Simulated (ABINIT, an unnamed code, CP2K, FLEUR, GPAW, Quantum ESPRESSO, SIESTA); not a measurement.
Code comparison for InCuS₂ (I-42d, 8 atoms in the cell)

Self-consistent single point.

```
InCuS2
1.0
   -2.74805     2.74805     5.53861
    2.74805    -2.74805     5.53861
    2.74805     2.74805    -5.53861
In Cu S
2 2 4
Direct
  0.50000   0.50000   0.00000
  0.25000   0.75000   0.50000
  0.75000   0.25000   0.50000
  0.00000   0.00000   0.00000
  0.87500   0.90380   0.52880
  0.09620   0.62500   0.97120
  0.37500   0.34620   0.47120
  0.65380   0.12500   0.02880
```

All programs got the same cell, k-point mesh and kind of occupations (in the unnamed code's words: kpoints.mp_grid.grid = 5 5 5; scf.occupations.method = gaussian; scf.occupations.width = 0.0147 Ry); potentials, basis and cutoffs are each program's usual ones.

```csv
code,model,pressure (GPa),largest force (eV/Å),k-points,cutoff
FLEUR,"PBE, all-electron FLAPW (FLEUR), scalar-relativistic valence",–,0.160,18,Kmax 4.1 1/bohr
Quantum ESPRESSO,"PBE, PSlibrary PAW (PBE) pseudopotentials",2.68,0.186,18,50 Ry
ABINIT,"PBE, PAW (JTH v2.0 PBE PAW)",2.91,0.159,18,816 eV
GPAW,"PBE, GPAW PAW datasets PBE (gpaw-data 1.0.1)",3.30,0.056,18,800 eV
unnamed code,"PBE, PAW files",3.22,0.157,18,default
SIESTA,"GGA PBE, numerical atomic orbitals DZP, PseudoDojo PBE standard norm-conserving potentials (rewritten from UPF to PSML)",3.20,0.190,63,grid 400 Ry
CP2K,"PBE, GPW, DZVP-MOLOPT-SR-GTH basis, GTH-PBE potentials (GTH_POTENTIALS)",3.87,0.155,63,grid 600 Ry
```

A dash marks a value that a program does not give, or that is left out as unsure.

The spread over the programs that give each value: pressure within 1.19 GPa; largest force within 0.134 eV/Å.

The starting cell comes from a database of computed structures (which also holds hypothetical and non-ambient phases and stackings), without a prior relaxation at this level. Its lattice was rescaled by a random factor within 2.5 % of one. On the unnamed code's run: Spin polarisation is off. In the base run, with a pressure of about 3 GPa the cell is away from its equilibrium volume at this level. A gap is left out here, as mesh or smearing make it unsure.

Problem. Why do the programs differ, and what cannot be compared?

Solution. Differences of this kind can come from the potentials, where these differ, and from what each basis and cutoff leave unconverged. The valence holds different numbers of electrons (FLEUR 72, Quantum ESPRESSO 72, ABINIT 88, GPAW 72, the unnamed code 88, SIESTA 88, CP2K 72). The zero of total energies and Fermi levels follows the potentials and each program's conventions, so they are not compared here. SIESTA and CP2K use small atom-centred bases, whose incompleteness enters pressures, forces and empty levels differently from a plane-wave cutoff. FLEUR treats all electrons, but the usual bases taken here (sphere radii, linearisation, local orbitals, empty states) were not tested for convergence, so the values are no reference for the others. The unnamed code's pressure is given at a fixed set of plane waves, as the other plane-wave codes print theirs; with its correction for the finite basis it is 3.27 GPa. The programs reduce the same mesh by symmetry to different extents, which changes the work and not the result. In the force vectors, GPAW (by 0.102) lies more than 0.08 eV/Å from the median of the plane-wave programs.

Left out of this page: Elk (not drawn, or without a comparable value).

Keys are those of the unnamed code.
